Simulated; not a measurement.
**Contacts to Si (111, Si face)**

Plane-wave PAW runs of the program at PBE, 420 eV, without spin–orbit coupling and spin-polarised for magnetic metals alone: periodic stacks cut from bulk faces, the metal strained to the host (the strain listed is the mean of two in-plane directions, which differ much for NiSi and Al), one local minimum each, barriers from the potential line-up. PBE gaps are too small, so electron and hole barriers sum to less than measured.

```json
[
 {"metal face": "(1) NiSi (100)", "host face": "Si (111)", "atoms; faces of host | metal; metal's strain (%)": "58; Si/Si | Ni/Ni; +1.4", "hole barrier (eV)": "…", "electron barrier (eV)": "…"},
 {"metal face": "(2) NiSi2 (111)", "host face": "Si (111)", "atoms; faces of host | metal; metal's strain (%)": "19; Si/Si | Si/Si; +0.5", "hole barrier (eV)": "0.26", "electron barrier (eV)": "0.35"},
 {"metal face": "(3) Al (001)", "host face": "Si (111)", "atoms; faces of host | metal; metal's strain (%)": "60; Si/Si | Al/Al; -2.4", "hole barrier (eV)": "0.22", "electron barrier (eV)": "0.39"},
 {"metal face": "(4) Au (111)", "host face": "Si (111)", "atoms; faces of host | metal; metal's strain (%)": "68; Si/Si | Au/Au; -0.5", "hole barrier (eV)": "…", "electron barrier (eV)": "…"}
]
```

### Question
What belongs in the gaps?

### Answer

- (1) NiSi (100), hole barrier (eV): 0.20
- (1) NiSi (100), electron barrier (eV): 0.41
- (4) Au (111), hole barrier (eV): 0.11
- (4) Au (111), electron barrier (eV): 0.50
